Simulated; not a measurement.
Functionals compared on SiH3 on the 1x1 (10-10) surface of wurtzite AlN (cut with top plane Al + N), one in a 2x1 cell, started at the site 'bridge Al-Al-Al-N (span 3.1 Å)', in the program (plane waves, PAW). The structure was relaxed with PBE; the other rows are single points on it, each with its references at the same level. Cutoff 420 eV (500 eV for r2SCAN). The points keep PBE's geometry, so the relaxation of a polaron and the settling of charge on one site are left out.

Set-up: 36 atoms, 8.9 Å thick at the start under the adsorbate (thin: gaps and levels are the slab's own); mesh 3x4x1; 0.01 eV smearing; dipole correction on; 16 atoms held, the rest relaxed; no symmetry held; spin-polarised, ending with about 0.8 μB a cell; orders that need a larger cell were not tried, no spin-orbit, no U, no dispersion correction. At the end it is bonded to Al + N. In PBE it is, or lies within 0.03 eV of, the lowest of the starts that converged. These notes are the PBE run's. RPBE: The program's check for a lower electronic state was not made. r2SCAN: The program's check for a lower electronic state was not made. Adsorption energies are against SiH4(g) − ½ H2(g). A negative adsorption energy means that the adsorbate is more stable on the surface than in its reference.

```tsv
functional	adsorption energy (eV)	rough cost of the single point
PBE	-0.18	–
RPBE	(withheld)	very roughly 6 core-minutes
r2SCAN	-0.34	about 11 core-minutes (a rough figure)
```

Fill in the missing entries.


- RPBE, adsorption energy (eV): 0.05

The program is a code for electronic structure.
